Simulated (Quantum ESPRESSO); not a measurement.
# Several settings converged on Au (Fm-3m, 1 atom in the cell)

```
CELL_PARAMETERS angstrom
      0.00000     2.03388     2.03388
      2.03388     0.00000     2.03388
      2.03388     2.03388     0.00000
ATOMIC_POSITIONS crystal
  Au 0.00000 0.00000 0.00000
```

Base method: PBEsol, SSSP 1.1.2 efficiency (PBE) pseudopotentials (plane waves; Quantum ESPRESSO).

Base settings: ecutwfc = 60 Ry; occupations = smearing; smearing = fermi-dirac; degauss = 0.0073499 Ry; input_dft = pbesol; potentials = {Au: Au_ONCV_PBE-1.0.oncvpsp.upf}; K_POINTS = automatic 10 10 10 0 0 0; conv_thr = 1e-10 Ry; mixing_beta = 0.7.

The count of work is k-points × plane waves × bands × iterations; it is no time. Core times come from one kind of shared machine, to one figure; runs under 30 s give none.

**The cutoff for other potential files**

Level: DFT, PBEsol, plane waves, GBRV 1.5 ultrasoft (PBESOL) pseudopotentials.

In this ladder: input_dft = default; pseudopotentials = {Au: au_pbesol_v1.uspp.F.UPF}. Moved along: ecutrho.

The second cell is the first with its lattice scaled by 0.98.

The mesh stays at the base's, so the ladder's end is converged at best in this setting alone.

Only quantities that move along the ladder and can be compared are tabulated.

```csv
ecutwfc,free energy less the last step's (meV/atom),energy of the compressed cell less the first (meV/atom),pressure (GPa),count of work / last
18 Ry,1247.05,43.60,-80.16,0.11
22 Ry,88.57,52.04,-6.91,0.15
28 Ry,9.43,51.06,2.03,0.24
34 Ry,6.47,50.80,1.93,0.28
40 Ry,5.74,50.75,1.97,0.38
48 Ry,3.59,50.69,1.92,0.47
60 Ry,2.65,50.64,1.95,0.66
80 Ry,0.00,50.59,1.98,1.0
```

Coarsest ecutwfc that holds the energy of the compressed cell less the first within 2 meV/atom of the last step, with all finer ones: 22 Ry, at 0.15 of the last step's count of work; the step before is off by 7.0 meV/atom.

Coarsest ecutwfc that holds the free energy within 5 meV/atom: not settled: the last two steps still differ by 2.7 meV/atom, over half the tolerance, so the ladder does not show it.

Coarsest ecutwfc that holds the pressure within 1 GPa of the last step, with all finer ones: 28 Ry, at 0.24 of the last step's count of work; the step before is off by 8.9 GPa.

Two neighbours can agree and both be off: 34 Ry and 40 Ry differ by 0.73 meV/atom in the free energy, yet lie 6.47 and 5.74 meV/atom from the last step.

At the lowest cutoff the pressure lies 82.1 GPa under the last step's, the usual sign of Pulay stress in an incomplete plane-wave basis.

**The cutoff for other potential files**

Level: DFT, PBEsol, plane waves, PseudoDojo standard norm-conserving (PBESOL) pseudopotentials.

In this ladder: input_dft = default; pseudopotentials = {Au: Au.upf}.

The second cell is the first with its lattice scaled by 0.98.

The mesh stays at the base's, so the ladder's end is converged at best in this setting alone.

Only quantities that move along the ladder and can be compared are tabulated.

| ecutwfc | free energy less the last step's (meV/atom) | energy of the compressed cell less the first (meV/atom) | pressure (GPa) | count of work / last |
|---|---|---|---|---|
| 36 Ry | 3966.39 | 45.25 | -133.89 | 0.12 |
| 44 Ry | 1120.77 | 53.11 | -50.21 | 0.17 |
| 56 Ry | 110.41 | 51.93 | -6.76 | 0.21 |
| 68 Ry | 4.33 | 50.50 | 1.42 | 0.28 |
| 80 Ry | 0.87 | 50.52 | 1.98 | 0.36 |
| 96 Ry | 0.47 | 50.51 | 1.98 | 0.47 |
| 120 Ry | 0.26 | 50.51 | 1.97 | 0.66 |
| 160 Ry | 0.00 | 50.50 | 1.97 | 1.0 |

Coarsest ecutwfc that holds the pressure within 0.1 GPa of the last step, with all finer ones: 80 Ry, at 0.36 of the last step's count of work; the step before is off by 0.55 GPa.

Coarsest ecutwfc that holds the energy of the compressed cell less the first within 2 meV/atom of the last step, with all finer ones: 56 Ry, at 0.21 of the last step's count of work; the step before is off by 2.6 meV/atom.

Coarsest ecutwfc that holds the free energy within 2 meV/atom of the last step, with all finer ones: 80 Ry, at 0.36 of the last step's count of work; the step before is off by 4.3 meV/atom.

The energy difference between the two cells stays within 1 meV/atom of the last step's from 68 Ry on, the total only from 80 Ry on: much of the error is common to both cells and cancels.

At the lowest cutoff the pressure lies 136 GPa under the last step's, the usual sign of Pulay stress in an incomplete plane-wave basis.

**The relaxed cell against the cutoff**

In this ladder: calculation = vc-relax; tprnfor = default; tstress = default.

The mesh stays at the base's, so the ladder's end is converged at best in this setting alone.

Only quantities that move along the ladder and can be compared are tabulated.

| ecutwfc | relaxed volume (Å³/atom) | relaxation steps | core time / last (rough) |
|---|---|---|---|
| 30 Ry | 14.232 | 3 | – |
| 36 Ry | 15.808 | 3 | – |
| 42 Ry | 16.690 | 2 | – |
| 51 Ry | 16.973 | 2 | – |
| 60 Ry | 16.967 | 2 | 0.5 |
| 72 Ry | 16.973 | 2 | 0.7 |
| 90 Ry | 16.971 | 2 | 1 |
| 120 Ry | 16.973 | 2 | 1 |

Coarsest ecutwfc that holds the relaxed volume within 0.034 Å³/atom of the last step, with all finer ones: 51 Ry; the step before is off by 0.28 Å³/atom.

At the lowest cutoff the cell relaxes to a volume 16 % smaller than at the highest.

On the base run: the starting cell has typed, rounded lattice constants, without a prior relaxation at this level. Its lattice was rescaled by up to half a per cent.
